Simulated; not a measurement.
BeF₂ (P3₁21, No. 152), treated with PBEsol (PAW).

Run with plane-wave cutoff 520 eV, 12×12×8 k mesh (along the axes of the cell as run), Fermi–Dirac smearing 0.01 eV, scalar-relativistic PAW data made under PBE.

Cell (relaxed at this level):

```
CELL_PARAMETERS angstrom
      2.38076    -4.12359     0.00000
      2.38076     4.12359     0.00000
      0.00000     0.00000     5.20856
ATOMIC_POSITIONS crystal
  Be 0.47032 0.00000 0.33333
  Be 0.00000 0.47032 0.66667
  Be 0.52968 0.52968 0.00000
  F  0.41531 0.26710 0.21364
  F  0.73290 0.14821 0.54697
  F  0.85179 0.58469 0.88031
  F  0.26710 0.41531 0.78636
  F  0.14821 0.73290 0.45303
  F  0.58469 0.85179 0.11969
```

### Question
Predict the bulk modulus, band gap and smallest direct gap on the k points sampled.

### Answer

- bulk modulus: 17.5 GPa
- band gap: 8.37 eV (indirect)
- smallest direct gap on the k points sampled: 8.53 eV

Note: the bulk modulus comes from volumes at which shape and atoms were relaxed.

Cost on a shared machine: roughly 30 core-minutes.
